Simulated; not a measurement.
Take GaAs in the zinc blende structure (space group F-43m, No. 216; a = 5.746 Å) as the base.

The other end (x = 1) is GaN in the zinc blende structure (space group F-43m, No. 216): 11.77 Å³/atom, gap 1.54 eV; this end may not be an ambient phase.

Method: DFT with PBE, PAW potentials and a 420 eV plane-wave cutoff, no spin-orbit coupling, earlier PAW set.

Before the change:

| Property | Value |
|---|---|
| Volume per atom | 23.71 Å³ |

The change: a fraction x = 0.25 of the As sites is given to N, ordered in a cell of 8 atoms (starting symmetry Pmm2) and fully relaxed.

Tabulated Pauling electronegativity and covalent radius: As 2.18, 1.19 Å; N 3.04, 0.71 Å.

Starting cell:

```
Ga4As3N
1.0
    0.00000    -2.74695    -2.74695
   -5.49390     0.00000     0.00000
    0.00000     5.49390    -5.49390
N As Ga
1 3 4
Direct
  0.50000   0.25000   0.00000
  0.00000   0.75000   0.75000
  0.50000   0.25000   0.50000
  0.00000   0.75000   0.25000
  0.00000   0.00000   0.00000
  0.50000   0.50000   0.75000
  0.00000   0.00000   0.50000
  0.50000   0.50000   0.25000
```

Question: What happens to the mean first-shell distances?

Answer: The mean first-shell distances comes out as As–Ga 2.462 Å (end compound 2.488 Å), N–Ga 2.096 Å (end compound 1.970 Å).

Question: What does the calculation give for the volume per atom after the change?

Answer: The volume per atom falls by 3.51 Å³ to 20.20 Å³.

Question: Estimate the effect on the mixing energy.

Answer: The mixing energy is +0.16 eV/atom (to 0.01 eV only: unlike meshes or grids).

These are small ordered cells, not random alloys; other orderings at the same x differ. No phonon test of stability was made. The final runs are not spin-polarised. This is not the structure that GaN has at room temperature and ambient pressure. The zero or small gap of Ga4As3N and GaAs can change with the level of theory.
